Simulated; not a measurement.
Starting structure for a constructed model of the (111) surface of fcc Ag, p(2x2) surface alloy, In on one Ag site of the top plane (bottom of the slab: a bare face, its two planes held).

```yaml
crystal:
  lattice:
    - [5.86677, 0.00000, 0.00000]
    - [-2.93338, 5.08077, 0.00000]
    - [0.00000, 0.00000, 28.00000]
  atoms:
    - { symbol: Ag, position: [0.16667, 0.83333, 0.28623] }
    - { symbol: Ag, position: [0.16667, 0.33333, 0.28623] }
    - { symbol: Ag, position: [0.66667, 0.83333, 0.28623] }
    - { symbol: Ag, position: [0.66667, 0.33333, 0.28623] }
    - { symbol: Ag, position: [0.33333, 0.66667, 0.37177] }
    - { symbol: Ag, position: [0.33333, 0.16667, 0.37177] }
    - { symbol: Ag, position: [0.83333, 0.66667, 0.37177] }
    - { symbol: Ag, position: [0.83333, 0.16667, 0.37177] }
    - { symbol: Ag, position: [0.50000, 0.50000, 0.45731] }
    - { symbol: Ag, position: [0.50000, 0.00000, 0.45731] }
    - { symbol: Ag, position: [0.00000, 0.50000, 0.45731] }
    - { symbol: Ag, position: [0.00000, 0.00000, 0.45731] }
    - { symbol: Ag, position: [0.66667, 0.33333, 0.54285] }
    - { symbol: Ag, position: [0.66667, 0.83333, 0.54285] }
    - { symbol: Ag, position: [0.16667, 0.33333, 0.54285] }
    - { symbol: Ag, position: [0.16667, 0.83333, 0.54285] }
    - { symbol: Ag, position: [0.83333, 0.16667, 0.62839] }
    - { symbol: Ag, position: [0.83333, 0.66667, 0.62839] }
    - { symbol: Ag, position: [0.33333, 0.16667, 0.62839] }
    - { symbol: Ag, position: [0.33333, 0.66667, 0.62839] }
    - { symbol: In, position: [0.00000, 0.00000, 0.71377] }
    - { symbol: Ag, position: [0.00000, 0.50000, 0.71377] }
    - { symbol: Ag, position: [0.50000, 0.00000, 0.71377] }
    - { symbol: Ag, position: [0.50000, 0.50000, 0.71377] }
```

Method: PBE (plane waves to 420 eV, PAW).

Slab: 24 atoms, 12.0 Å thick at the start; k 8x8x1, smearing 0.1 eV, dipole-corrected; 8 atoms held, the rest relaxed; symmetry of the start imposed; no spin, no spin-orbit, no U. Held atoms (counted from 1): 1, 2, 3, 4, 5, 6, 7, 8.

Problem. Which atoms move most when this structure relaxes, how far, and what energy is gained?

Solution. the energy falls by 0.067 eV. It is one candidate, not shown to be the stable structure of the face. Moves over a fifth of the largest (Å, atoms counted from 1):

```json
[
 {"atom": "In21", "Δx": "0.00", "Δy": "0.00", "Δz": "0.24"}
]
```

Path of the relaxation:

```csv
step,E − E_final (eV),largest force component (eV/Å)
1,0.067,0.540
2,0.007,0.080
3,0.001,0.027
4,0.000,0.003
```
